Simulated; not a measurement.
# A computed series for MgTe: response to strain

Base system: MgTe in the wurtzite structure (space group P6_3mc, No. 186; a = 4.609 Å, c = 7.500 Å). Axes: x lies along a and z along c of the hexagonal cell.

Strains are applied to the cell and any free atomic positions relax; under biaxial strain the out-of-plane vector relaxes too.

All numbers come from PBE, no spin-orbit coupling.

Notes on the quantities. in-plane stress: mean in-plane stress (compression positive); band gap: an upper bound: an edge found on the path is not a true extremum; the base alone.

```tsv
change	in-plane stress	ratio −ε⊥/ε∥	band gap
base	–	–	2.37 eV
biaxial strain +0.60 %, plane normal [001], relaxed out of plane	[?]	–	2.30 eV
biaxial strain +1.20 %, plane normal [001], relaxed out of plane	-0.7 GPa	0.84	2.23 eV
biaxial strain +1.80 %, plane normal [001], relaxed out of plane	[?]	[?]	2.17 eV
biaxial strain +2.40 %, plane normal [001], relaxed out of plane	-1.4 GPa	0.84	2.10 eV
biaxial strain +3.00 %, plane normal [001], relaxed out of plane	-1.7 GPa	0.84	2.03 eV
```

Task: Fill in the withheld entries from the trend.

Result: 
- biaxial strain +0.60 %, plane normal [001], relaxed out of plane, in-plane stress: -0.4 GPa
- biaxial strain +1.80 %, plane normal [001], relaxed out of plane, in-plane stress: -1.0 GPa
- biaxial strain +1.80 %, plane normal [001], relaxed out of plane, ratio −ε⊥/ε∥: 0.83

Spin-orbit coupling, missing from the scalar runs, can matter with Te. No phonon test of stability was made.
